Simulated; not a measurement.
Start from BeSe in the zinc blende structure (space group F-43m, No. 216; a = 5.1778 Å). Axes: x, y, z lie along the cube axes.

Method: PBE (PAW; 420 eV plane waves; spin-orbit coupling left out).

One thing is altered: the cell is stretched by 4.02 % along y with no lateral relaxation; the atoms relax in the strained cell.

### Question
Predict the stress tensor and what it implies for the stiffness.

### Answer
Stress of the strained cell less that of the base (GPa, compression positive):
```
  -1.68    0.00    0.00
   0.00   -4.89    0.00
   0.00    0.00   -1.68
```

Then −Δσ_ii/ε with ε = 0.0402 gives secant stiffness values (nonlinear terms included at this strain): C22 ≈ 122 GPa, C12 ≈ 42 GPa and C23 ≈ 42 GPa.

As a check, the harmonic strain energy −½ V₀ Δσ:ε is 11 meV/atom; the computed energy rise is 11 meV/atom.

No phonon test of stability was made.
